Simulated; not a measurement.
An input (plane-wave PAW DFT at the PBEsol level (420 eV), without spin-orbit coupling):

Input:
```yaml
crystal:
  lattice:
    - [2.6358291996, 0, 0]
    - [-1.3179145998, 2.2826950469, 0]
    - [0, 0, 4.6572604811]
  atoms:
    - { symbol: Zn, position: [0.3333333333, 0.6666666667, 0.75] }
    - { symbol: Zn, position: [0.6666666667, 0.3333333333, 0.25] }
basis: { ecutwfc: 420, ecutrho_ratio: 4, xc_grid: 2, fft_grid_basis: typed }
kpoints: { mp_grid: { grid: [20, 20, 10] } }
hamiltonian:
  xc: pbesol
  dispersion: none
  pseudopotentials: { kind: paw }
scf: { occupations: { method: fermi_dirac, width: 0.05 } }
relax: { f_tol: 0.01, max_steps: 60, cell: { stress_tol: 0.02, p_target: 0.3 } }
output: { forces: true, stress: true }
checkpoint: { write: state.ck, write_every: 1000 }
```

Problem. Which symmetry and how many k-points will the program report, and about how many plane waves at Γ?

Solution. Space group P63/mmc (ITA 194) with 24 operations, k-points 264 of 4000, and 549 plane waves at Γ.

Load acts through the strain it causes; cell and atoms are relaxed under it. Stability against distortions was not tested. The input's cell is that of Zn in the hcp (Mg type) structure (space group P6_3/mmc, No. 194), relaxed at zero pressure; the run then relaxes it at a target pressure of 0.3 GPa.
